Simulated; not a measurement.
Worked calculations on one periodic cell of amorphous Ti₁₀Si₁₂O₄₄: Ti10Si12O44, 66 atoms, volume 949.3 Å³, made by a melt-quench on the CHGNet potential and relaxed with DFT. O atoms were pushed apart under 1.9 Å during the dynamics, to hinder bonds among them. It is a model cell: composition and starting density were chosen by hand, and all elements were melted together. Cycles of charging were run to anneal it. Computed with PBE, scalar-relativistic without spin-orbit coupling (plane waves to 420 eV, PAW). Sampling: a 2×2×2 Γ-centred mesh; Fermi-Dirac width 0.02 eV; no spin polarisation. Its volume was relaxed, its shape was held as a cube, and it stands at a mean pressure of 0.1 GPa with stress components up to 2.9 GPa; the relaxation ran on the zone centre alone. Its density went from a set 2.87 to 2.66 g/cm³. The cell is small and was quenched far faster than a real film, so it is one sample of the glass.

Problem. Count formal charges (Ti +4, Si +4, O -2). What does the count lead one to expect at the Fermi level, and what does the calculation give?

Solution. 10 × (+4) + 12 × (+4) + 44 × (-2) = 0. The charges balance, so the anion-derived valence states can be full and a gap can open. On this mesh the highest filled and lowest empty level lie 3.14 eV apart, the PBE gap of this cell, with a localised state at one edge or both.

Four energies for an added electron at PBE on the zone centre alone (charged cells in a uniform background, spin-polarised): neutral at the neutral geometry -57668.564 eV; charged at the neutral geometry -57662.357 eV; charged and relaxed -57662.590 eV; neutral at the charged geometry -57668.258 eV.

Problem. Find the two relaxation energies and their sum, the reorganisation energy.

Solution. On charging: -57662.357 − (-57662.590) = 0.233 eV. On discharging: -57668.258 − (-57668.564) = 0.306 eV. The sum is 0.539 eV. The carrier's level spreads over 6 of the 66 atoms' worth, so it counts as localised, most on one Ti atom with neighbours O 1.72 Å, O 1.88 Å, O 1.89 Å, O 1.91 Å (neutral geometry). The values are uncorrected: the image energy of a point charge in this cell, 2.84 × 14.40 / (2 × 9.8) = 2.1 eV before screening, is screened by electrons alone at the fixed geometry and by ions too after relaxing, and the carrier can be spread before it relaxes, so each term can be off by up to that value times 1/ε∞, some tenths of an eV. PBE's self-interaction favours spread-out carriers, so a hybrid can localise more.

Four energies for a hole at PBE on the zone centre alone (charged cells in a uniform background, spin-polarised): neutral at the neutral geometry -57668.564 eV; charged at the neutral geometry -57671.179 eV; charged and relaxed -57671.429 eV; neutral at the charged geometry -57667.713 eV.

Problem. Find the two relaxation energies and their sum, the reorganisation energy.

Solution. On charging: -57671.179 − (-57671.429) = 0.250 eV. On discharging: -57667.713 − (-57668.564) = 0.851 eV. The sum is 1.101 eV. The carrier's level spreads over 4 of the 66 atoms' worth, so it counts as localised, most on one O atom with neighbours Si 1.65 Å, Ti 2.06 Å, Ti 2.31 Å (neutral geometry). The values are uncorrected: the image energy of a point charge in this cell, 2.84 × 14.40 / (2 × 9.8) = 2.1 eV before screening, is screened by electrons alone at the fixed geometry and by ions too after relaxing, and the carrier can be spread before it relaxes, so each term can be off by up to that value times 1/ε∞, some tenths of an eV. PBE's self-interaction favours spread-out carriers, so a hybrid can localise more.
